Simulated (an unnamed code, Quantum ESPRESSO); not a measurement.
A Quantum ESPRESSO input for a self-consistent single point of Rb (Im-3m, 1 atom in the cell) (DFT, PBEsol, plane waves, PSlibrary PAW (PBE) pseudopotentials):

```fortran
&CONTROL
    calculation = 'scf'
    prefix = 'Rb'
    outdir = './work'
    pseudo_dir = './'
    verbosity = 'high'
    tprnfor = .true.
    tstress = .true.
/
&SYSTEM
    ibrav = 3
    celldm(1) = 10.51679832
    nat = 1
    ntyp = 1
    ecutwfc = 40
    ecutrho = 280
    occupations = 'smearing'
    smearing = 'gauss'
    degauss = 0.019992
    input_dft = 'pbesol'
/
&ELECTRONS
    conv_thr = 1.0d-9
/
ATOMIC_SPECIES
Rb    85.4678  Rb.pbe-spn-kjpaw_psl.1.0.0.UPF
ATOMIC_POSITIONS {angstrom}
Rb    0.00000000    0.00000000    0.00000000
K_POINTS {automatic}
11 11 11  0 0 0
```

### Question
Translate this input to the unnamed code.

### Answer
This is the input that was run; spellings and numerical settings could be chosen otherwise.

Unnamed-code input:
```yaml
crystal:
  lattice:
    - [-2.782625, 2.782625, 2.782625]
    - [2.782625, -2.782625, 2.782625]
    - [2.782625, 2.782625, -2.782625]
  atoms:
    - { symbol: Rb, position: [0.000000, 0.000000, 0.000000] }
basis:
  ecutwfc: 30.9 Ry
kpoints:
  mp_grid: { grid: [11, 11, 11] }
hamiltonian:
  xc: pbesol
  pseudopotentials: { kind: paw }
scf:
  occupations: { method: gaussian, width: 0.02 Ry }
output:
  forces: true
  eigenvalues: true
  stress: true
```

Basis settings and potentials, where a program has them, do not carry over. This input uses DFT, PBEsol, plane waves, PAW files made with PBE. The width in Ry is rounded to four decimals. Both were run: pressure 0.00 GPa in Quantum ESPRESSO and 0.01 in the unnamed code. The unnamed code's pressure is the one without its finite-basis correction.

On Quantum ESPRESSO: the starting cell has typed, rounded lattice constants, without a prior relaxation at this level. Its lattice was rescaled by a random factor within 2.5 % of one.

On the unnamed code: the starting cell has typed, rounded lattice constants, without a prior relaxation at this level. Its lattice was rescaled by a random factor within 2.5 % of one.
